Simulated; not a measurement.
Consider PbTe in the rock salt structure (space group Fm-3m, No. 225; a = 6.5694 Å). Axes: x, y, z lie along the cube axes.

Now apply this change: tensor shear ε_yz = +1.66 % (engineering shear γ = 0.0332); the atoms relax in the strained cell.

Calculations: DFT with PBE, PAW potentials and a 420 eV plane-wave cutoff, no spin-orbit coupling, earlier PAW set.

Give the band edges at the high-symmetry points of the new zone, measured from its valence-band maximum.


| point | valence edge (eV) | conduction edge (eV) |
|---|---|---|
| Γ | -1.08 | 3.92 |
| X | -2.42 | 3.46 |
| F₂ | -1.91 | 3.31 |
| Σ₀ | -1.91 | 3.31 |
| Y₀ | -2.00 | 3.63 |
| U₀ | -2.00 | 3.63 |
| R | -0.13 | 0.68 |
| W | -0.34 | 1.67 |
| S | 0.00 | 0.83 |
| T | -2.58 | 3.45 |

The gap is 0.68 eV, indirect, S → R.

Spin-orbit coupling, missing from the scalar runs, can matter with Pb and Te. Whether these cells are dynamically stable was not tested. Labels are those of the standard path for the cell's own space group.
